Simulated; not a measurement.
Start from TiAl (space group P4/mmm, No. 123; a = 2.8239 Å, c = 4.0746 Å; relaxed with 0.1 eV smearing). Axes: x, y, z lie along a, b, c of the conventional cell.

Computed with plane-wave PAW DFT at the PBE level (unnamed code 420 eV), scalar-relativistic without spin-orbit coupling, earlier PAW set.

One thing is altered: strain tensor (xx, yy, zz, yz, xz, xy) = (+0.09, −0.94, +0.82, +0.15, +1.76, +0.17) %, atoms relaxed at fixed cell.

What does the calculation give for the energy relative to the base and stress after the change?

The energy rises by 7.7 meV/atom; the stress (xx, yy, zz, yz, xz, xy; compression positive) is (-0.2, 1.3, -0.4, -0.3, -3.9, -0.1) GPa.

Stability against distortions was not tested. All final runs are without spin polarisation.
